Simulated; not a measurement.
# Response to strain in BaAg2GeS4

Start from BaAg2GeS4 (space group I-42m, No. 121; a = 6.726 Å, c = 8.050 Å).

Strains are applied to the cell and any free atomic positions relax.

The values are results of plane-wave PAW DFT at the PBEsol level (unnamed code 420 eV), without spin-orbit coupling, not measurements.

Notes on the quantities. pressure: mean of the normal stresses, compression positive.

| case | smallest direct gap | volume per atom | hole mass | pressure |
|---|---|---|---|---|
| base | 0.94 eV | 22.76 Å³ | 0.77 mₑ along k, 0.42 mₑ across (at M) | 0.00 GPa |
| isotropic strain −3.00 % | [?] | 20.78 Å³ | 0.66 mₑ along k, 0.40 mₑ across (at M) | 6.79 GPa |
| isotropic strain −2.25 % | 0.81 eV | 21.26 Å³ | 0.68 mₑ along k, 0.40 mₑ across (at M) | 4.79 GPa |
| isotropic strain −1.50 % | [?] | 21.76 Å³ | [?] | 3.01 GPa |
| isotropic strain −0.75 % | 0.90 eV | 22.26 Å³ | 0.74 mₑ along k, 0.42 mₑ across (at M) | [?] |

### Question
Fill in the withheld entries from the trend.

### Answer

- isotropic strain −3.00 %, smallest direct gap: 0.76 eV
- isotropic strain −1.50 %, smallest direct gap: 0.85 eV
- isotropic strain −1.50 %, hole mass: 0.71 mₑ along k, 0.41 mₑ across (at M)
- isotropic strain −0.75 %, pressure: 1.42 GPa

Masses are band curvatures over ±0.01 Å⁻¹ around the edge. Along k means along the line from Γ to the band edge. Whether these cells are dynamically stable was not tested.
